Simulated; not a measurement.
Cubic perovskite TlCdF₃, treated with dielectric-dependent PBE hybrid (PAW).

Numerical settings: plane-wave cutoff 460 eV, 6×6×6 k mesh, Fermi–Dirac smearing 0.01 eV, scalar-relativistic PAW data made under PBE.

Cell (measured lattice):

```cif
data_CdF3Tl
_chemical_formula_sum 'Tl1 Cd1 F3'
_space_group_name_H-M_alt 'Pm-3m'
_space_group_IT_number 221
_space_group_name_Hall '-P 4 2 3'
_cell_length_a 4.40000
_cell_length_b 4.40000
_cell_length_c 4.40000
_cell_angle_alpha 90.000
_cell_angle_beta 90.000
_cell_angle_gamma 90.000
loop_
_atom_site_label
_atom_site_type_symbol
_atom_site_symmetry_multiplicity
_atom_site_Wyckoff_symbol
_atom_site_fract_x
_atom_site_fract_y
_atom_site_fract_z
_atom_site_occupancy
Tl1 Tl 1 a 0.00000 0.00000 0.00000 1
Cd1 Cd 1 b 0.50000 0.50000 0.50000 1
F1 F 3 c 0.00000 0.50000 0.50000 1
```

Question: Give the computed band gap, smallest direct gap on the k points sampled and Γ–Γ gap.

Answer: 
- band gap: 6.60 eV (on the SCF k mesh)
- smallest direct gap on the k points sampled: 6.70 eV
- Γ–Γ gap: 10.50 eV

Note: cell and atoms aren't relaxed at this level (pressure 1.6 GPa).

Spin–orbit coupling is not included; with these elements it can move the gap by several tenths of an eV or more.

Computing time: around 5 core-minutes (rough).
